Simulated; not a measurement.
TiC: 6 layers

Take TiC in the rock salt structure (space group Fm-3m, No. 225; a = 4.333 Å) as the base. Axes: x, y, z lie along the cube axes.

One thing is altered: a free-standing slab of 6 layers (12 atoms, 2 a layer) is cut normal to the z axis, with 15 Å of vacuum and the in-plane cell held at bulk.

Level of theory: PBE (PAW; 420 eV plane waves; no spin-orbit coupling). Γ-centred 15×15×1 mesh, Fermi–Dirac width 0.05 eV, for the changed cell.

| quantity | base | changed | shift |
|---|---|---|---|
| layer's space group (with vacuum) | – | P4/nmm (No. 129) | – |
| shortest interatomic distance | 2.167 Å | 2.077 Å | -0.090 Å |
| band gap | zero | zero | – |
| excess energy per area of both faces (slab less bulk energy over the cell's area: twice a surface energy) (uncertain by up to 0.2 J/m²) | – | 3.2 J/m² | – |
| thickness between the outermost nuclei | – | 10.91 Å | – |
| change of the spacing d23 from its bulk value of 2.167 Å | – | -0.5 % | – |

Final structure:

```yaml
crystal:
  lattice:
    - [3.06392, 0.00000, 0.00000]
    - [0.00000, 3.06392, 0.00000]
    - [0.00000, 0.00000, 25.83259]
  atoms:
    - { symbol: C, position: [0.25000, 0.75000, 0.28884] }
    - { symbol: Ti, position: [0.75000, 0.25000, 0.29350] }
    - { symbol: C, position: [0.75000, 0.25000, 0.37389] }
    - { symbol: Ti, position: [0.25000, 0.75000, 0.37516] }
    - { symbol: C, position: [0.25000, 0.75000, 0.45768] }
    - { symbol: Ti, position: [0.75000, 0.25000, 0.45830] }
    - { symbol: C, position: [0.75000, 0.25000, 0.54232] }
    - { symbol: Ti, position: [0.25000, 0.75000, 0.54170] }
    - { symbol: C, position: [0.25000, 0.75000, 0.62611] }
    - { symbol: Ti, position: [0.75000, 0.25000, 0.62484] }
    - { symbol: C, position: [0.75000, 0.25000, 0.71116] }
    - { symbol: Ti, position: [0.25000, 0.75000, 0.70650] }
```

Cost of the whole job for the changed cell (relaxation, final SCF and bands): around 4 core-minutes (rough).

The excess energy carries the mismatch between the slab's and the bulk's meshes. Whether these cells are dynamically stable was not tested. The final runs are not spin-polarised.
